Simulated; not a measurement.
## TeO2, response to strain

The parent structure is TeO₂ (space group P2_12_12_1, No. 19; a = 4.996 Å, b = 4.999 Å, c = 7.653 Å). Axes: x, y, z lie along a, b, c of the conventional cell.

Strains are applied to the cell and any free atomic positions relax; under biaxial strain the out-of-plane vector relaxes too; under stress the whole cell relaxes.

The values are results of PBE (plane waves to 420 eV, PAW, spin-orbit coupling left out), earlier PAW set, not measurements.

| case | band gap | shortest interatomic distance | smallest direct gap | space group |
|---|---|---|---|---|
| base | 2.90 eV | 1.907 Å | 2.96 eV | P2_12_12_1 (No. 19) |
| biaxial strain +1.41 %, plane normal [001], relaxed out of plane | 2.78 eV | 1.904 Å | 2.91 eV | P2_12_12_1 (No. 19) |
| biaxial strain +4.23 %, plane normal [001], relaxed out of plane | 2.49 eV | 1.898 Å | 2.75 eV | P2_12_12_1 (No. 19) |
| isotropic strain +2.17 % | 2.77 eV | 1.899 Å | 2.87 eV | P2_12_12_1 (No. 19) |
| uniaxial strain ε_yy = +2.56 % | 2.78 eV | 1.902 Å | 2.92 eV | P2_12_12_1 (No. 19) |
| uniaxial strain ε_zz = +0.71 % | 2.90 eV | 1.906 Å | 2.96 eV | P2_12_12_1 (No. 19) |
| uniaxial stress, 0.5 GPa compression along x | 2.89 eV | 1.907 Å | 2.96 eV | P2_12_12_1 (No. 19) |
| tensor shear ε_xz = −1.53 % | 2.89 eV | 1.904 Å | 2.95 eV | P2_1 (No. 4) |

Spin-orbit coupling, missing from the scalar runs, can matter with Te. Stability under load was not tested beyond the relaxation.

The program is a first-principles code.
